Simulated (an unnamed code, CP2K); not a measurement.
An unnamed-code input for a self-consistent single point of CaSe (Fm-3m, 2 atoms in the cell) (DFT, LDA (PW92), plane waves, PAW files made with PBE):

Unnamed-code input:
```yaml
crystal:
  lattice:
    - [0.00000000, 3.04004100, 3.04004100]
    - [3.04004100, 0.00000000, 3.04004100]
    - [3.04004100, 3.04004100, 0.00000000]
  atoms:
    - { symbol: Ca, position: [0.00000000, 0.00000000, 0.00000000] }
    - { symbol: Se, position: [0.50000000, 0.50000000, 0.50000000] }
kpoints:
  mp_grid: { grid: [6, 6, 6] }
hamiltonian:
  xc: lda
  pseudopotentials: { paw: { folder: ./paw }, kind: paw }
scf:
  occupations: { method: fixed }
output:
  forces: true
  eigenvalues: true
  stress: true
```

Q: Write the same calculation as an input for CP2K.

A: One input that does it (others would too):

```
&GLOBAL
  PROJECT calc
  RUN_TYPE ENERGY_FORCE
  PRINT_LEVEL LOW
&END GLOBAL
&FORCE_EVAL
  METHOD Quickstep
  STRESS_TENSOR ANALYTICAL
  &DFT
    BASIS_SET_FILE_NAME BASIS_MOLOPT
    POTENTIAL_FILE_NAME GTH_POTENTIALS
    &QS
      METHOD GPW
      EPS_DEFAULT 1E-10
    &END QS
    &MGRID
      CUTOFF 500
      REL_CUTOFF 60
      NGRIDS 5
    &END MGRID
    &SCF
      SCF_GUESS ATOMIC
      EPS_SCF 1E-7
      MAX_SCF 100
      ADDED_MOS 4
      &DIAGONALIZATION
        ALGORITHM STANDARD
      &END DIAGONALIZATION
      &MIXING
        METHOD BROYDEN_MIXING
        ALPHA 0.4
        NBUFFER 12
        BETA 1.5
      &END MIXING
    &END SCF
    &KPOINTS
      SCHEME MONKHORST-PACK 6 6 6
      GAMMA_CENTERED T
    &END KPOINTS
    &XC
      &XC_FUNCTIONAL PADE
      &END XC_FUNCTIONAL
    &END XC
    &PRINT
      &MO
        EIGENVALUES T
        OCCUPATION_NUMBERS T
        NDIGITS 8
        FILENAME mo
        &EACH
          QS_SCF 0
        &END EACH
        ADD_LAST NUMERIC
      &END MO
      &MULLIKEN OFF
      &END MULLIKEN
    &END PRINT
  &END DFT
  &SUBSYS
    &CELL
      A 4.29926700 0.00000000 0.00000000
      B 2.14963400 3.72327500 0.00000000
      C 2.14963400 1.24109200 3.51033700
      PERIODIC XYZ
    &END CELL
    &COORD
      SCALED
      Ca       0.00000000     0.00000000     0.00000000
      Se       0.50000000     0.50000000     0.50000000
    &END COORD
    &KIND Ca
      BASIS_SET DZVP-MOLOPT-SR-GTH
      POTENTIAL GTH-PADE-q10
    &END KIND
    &KIND Se
      BASIS_SET DZVP-MOLOPT-SR-GTH
      POTENTIAL GTH-PADE-q6
    &END KIND
  &END SUBSYS
  &PRINT
    &FORCES ON
    &END FORCES
    &STRESS_TENSOR ON
    &END STRESS_TENSOR
  &END PRINT
&END FORCE_EVAL
```

Basis settings and potentials, where a program has them, do not carry over. This input uses DFT LDA (Pade form), GPW, DZVP-MOLOPT-SR-GTH basis, GTH-PADE potentials (GTH_POTENTIALS). LDA parametrisations can differ slightly between programs. Both were run: pressure -6.19 GPa in the unnamed code and -5.73 in CP2K; gap on the mesh 2.053 eV in the unnamed code and 2.077 in CP2K. The unnamed code's pressure is the one without its finite-basis correction.

On CP2K: the starting cell comes from a database of computed structures (which also holds hypothetical and non-ambient phases and stackings), without a prior relaxation at this level. Its lattice was rescaled by a random factor within 2.5 % of one. Values carry the incompleteness of an atom-centred basis. With a pressure of about -6 GPa the cell is away from its equilibrium volume at this level.

On the unnamed code: the starting cell comes from a database of computed structures (which also holds hypothetical and non-ambient phases and stackings), without a prior relaxation at this level. Its lattice was rescaled by a random factor within 2.5 % of one. With a pressure of about -6 GPa the cell is away from its equilibrium volume at this level.
